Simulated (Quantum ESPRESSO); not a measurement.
Output of a Quantum ESPRESSO run (abridged):

```
     G-vector sticks info
     --------------------
     sticks:   dense  smooth     PW     G-vecs:    dense   smooth      PW
     Sum         749     749    221                21887    21887    3547

     bravais-lattice index     =            6
     lattice parameter (alat)  =       5.2677  a.u.
     unit-cell volume          =     206.6611 (a.u.)^3
     number of atoms/cell      =            2
     number of atomic types    =            2
     number of electrons       =        25.00
     number of Kohn-Sham states=           17
     kinetic-energy cutoff     =      85.0000  Ry
     charge density cutoff     =     340.0000  Ry
     scf convergence threshold =      1.0E-10
     mixing beta               =       0.4000
     number of iterations used =            8  plain     mixing
     Exchange-correlation= SLA  PW   NOGX NOGC
                           (   1   4   0   0   0   0   0)

     crystal axes: (cart. coord. in units of alat)
               a(1) = (   1.000000   0.000000   0.000000 )
               a(2) = (   0.000000   1.000000   0.000000 )
               a(3) = (   0.000000   0.000000   1.413786 )

     reciprocal axes: (cart. coord. in units 2 pi/alat)
               b(1) = (  1.000000  0.000000  0.000000 )
               b(2) = (  0.000000  1.000000  0.000000 )
               b(3) = (  0.000000  0.000000  0.707320 )

     ./Ti.upf
     Pseudo is Norm-conserving + core correction, Zval = 12.0
     Using radial grid of 1568 points,  6 beta functions with:

     ./Ga.upf
     Pseudo is Norm-conserving + core correction, Zval = 13.0
     Using radial grid of 1858 points,  6 beta functions with:

     atomic species   valence    mass     pseudopotential
     Ti               12.00    47.86700     Ti( 1.00)
     Ga               13.00    69.72300     Ga( 1.00)

     16 Sym. Ops., with inversion, found

   Cartesian axes

     site n.     atom                  positions (alat units)
         1        Ti     tau(   1) = (   0.5000000   0.5000000   0.7068931  )
         2        Ga     tau(   2) = (   0.0000000   0.0000000   0.0000000  )

     number of k points=    30  Fermi-Dirac smearing, width (Ry)=  0.0073
                       cart. coord. in units 2pi/alat
        k(    1) = (   0.0000000   0.0000000   0.0000000), wk =   0.0081633
        k(    2) = (   0.0000000   0.0000000   0.1414641), wk =   0.0163265
        k(    3) = (   0.0000000   0.0000000   0.2829282), wk =   0.0163265
   [... 27 lines left out ...]

     Dense  grid:    21887 G-vectors     FFT dimensions: (  32,  32,  45)

     Initial potential from superposition of free atoms

     starting charge      24.9966, renormalised to      25.0000

     Self-consistent Calculation

     iteration #  1     ecut=    85.00 Ry     beta= 0.40
     Davidson diagonalization with overlap
     ethr =  1.00E-02,  avg # of iterations =  2.6

     Threshold (ethr) on eigenvalues was too large:
     Diagonalizing with lowered threshold

     Davidson diagonalization with overlap
     ethr =  2.09E-04,  avg # of iterations =  3.0

     total energy              =    -271.49504611 Ry
     estimated scf accuracy    <       0.05817180 Ry

     iteration #  2     ecut=    85.00 Ry     beta= 0.40
     Davidson diagonalization with overlap
     ethr =  2.33E-04,  avg # of iterations =  2.0

     total energy              =    -271.49885752 Ry
     estimated scf accuracy    <       0.00805401 Ry

     iteration #  3     ecut=    85.00 Ry     beta= 0.40
     Davidson diagonalization with overlap
     ethr =  3.22E-05,  avg # of iterations =  2.6

     total energy              =    -271.50043845 Ry
     estimated scf accuracy    <       0.00212452 Ry

   [... 6 blocks of this kind left out ...]

     iteration # 10     ecut=    85.00 Ry     beta= 0.40
     Davidson diagonalization with overlap
     ethr =  4.14E-12,  avg # of iterations =  4.3

     total energy              =    -271.50067570 Ry
     estimated scf accuracy    <          1.3E-10 Ry

     iteration # 11     ecut=    85.00 Ry     beta= 0.40
     Davidson diagonalization with overlap
     ethr =  5.37E-13,  avg # of iterations =  2.4

     End of self-consistent calculation

          k = 0.0000 0.0000 0.0000 (  2725 PWs)   bands (ev):

   -41.8046 -18.5199 -18.0433 -18.0433  -0.5651  -0.3974  -0.2061  -0.2061
    -0.1478   3.9888  12.6247  13.3958  13.9167  16.5369  16.5369  17.5593
    21.0669

          k = 0.0000 0.0000 0.1415 (  2746 PWs)   bands (ev):

   -41.8042 -18.5297 -18.0432 -18.0432  -0.5633  -0.3863  -0.2038  -0.2038
    -0.1475   4.3604  11.0662  13.4140  14.5013  16.3021  16.3021  17.5588
    23.0844

   [... 28 blocks of this kind left out ...]

     the Fermi energy is    14.3082 ev

!    total energy              =    -271.50067570 Ry
     estimated scf accuracy    <          2.1E-11 Ry
     smearing contrib. (-TS)   =      -0.00448268 Ry
     internal energy E=F+TS    =    -271.49619302 Ry

     The total energy is F=E-TS. E is the sum of the following terms:
     one-electron contribution =     -78.58047201 Ry
     hartree contribution      =      58.12538263 Ry
     xc contribution           =     -58.54507897 Ry
     ewald contribution        =    -192.49602467 Ry

     convergence has been achieved in  11 iterations

     Forces acting on atoms (cartesian axes, Ry/au):

     atom    1 type  1   force =     0.00000000    0.00000000    0.00000000
     atom    2 type  2   force =     0.00000000    0.00000000    0.00000000

     Total force =     0.000000     Total SCF correction =     0.000000

          total   stress  (Ry/bohr**3)                   (kbar)     P=      -59.35
  -0.00037628   0.00000000   0.00000000          -55.35        0.00        0.00
   0.00000000  -0.00037628   0.00000000            0.00      -55.35        0.00
   0.00000000   0.00000000  -0.00045776            0.00        0.00      -67.34

   JOB DONE.
```

Problem. Write an input that gives this output.

Solution. Other spellings and defaults could give the same log, and not every line can be read from it. The input that was run (DFT, LDA (PW92), plane waves, PseudoDojo standard norm-conserving (LDA) pseudopotentials):

```fortran
&control
 calculation = 'scf'
 prefix = 'TiGa'
 outdir = './tmp/'
 pseudo_dir = './'
 tprnfor = .true.
 tstress = .true.
/
&system
 ibrav = 6
 celldm(1) = 5.2677476327
 celldm(3) = 1.413786262740
 nat = 2
 ntyp = 2
 ecutwfc = 85
 occupations = 'smearing'
 smearing = 'fermi-dirac'
 degauss = 0.0073499
/
&electrons
 conv_thr = 1.0d-10
 mixing_beta = 0.4
/
ATOMIC_SPECIES
Ti    47.8670  Ti.upf
Ga    69.7230  Ga.upf
ATOMIC_POSITIONS angstrom
Ti    1.3937860000    1.3937860000    1.9705155000
Ga    0.0000000000    0.0000000000    0.0000000000
K_POINTS automatic
7 7 5  0 0 0
```

The starting cell comes from a database of computed structures (which also holds hypothetical and non-ambient phases and stackings), without a prior relaxation at this level. Its lattice was rescaled by up to half a per cent. Spin polarisation is off. With a pressure of about -6 GPa the cell is away from its equilibrium volume at this level.
